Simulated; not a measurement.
Take BPO4 (space group I-4, No. 82; a = 4.3785 Å, c = 6.6667 Å) as the base. Axes: x, y, z lie along a, b, c of the conventional cell.

The change: uniaxial stress, 8 GPa compression along x, with the cell and atoms free to relax against it.

Levels (PAW): PBEsol (420 eV, scalar-relativistic without spin-orbit coupling); r2SCAN (500 eV, no spin-orbit coupling); HSE06 (420 eV, scalar-relativistic without spin-orbit coupling).

At the geometry relaxed with PBEsol, these levels gave the following band gaps, in shuffled order: (a) 8.16 eV, (b) 9.43 eV, (c) 7.30 eV.

Task: Match each gap to its level.

Result: (a) r2SCAN; (b) HSE06; (c) PBEsol.

Single points use the geometry relaxed with PBEsol. The hybrid gap comes from the SCF mesh plus the semilocal run's edge points and a few special points and is an upper bound. Load acts through the strain it causes; cell and atoms are relaxed under it. Stability under load was not tested beyond the relaxation.
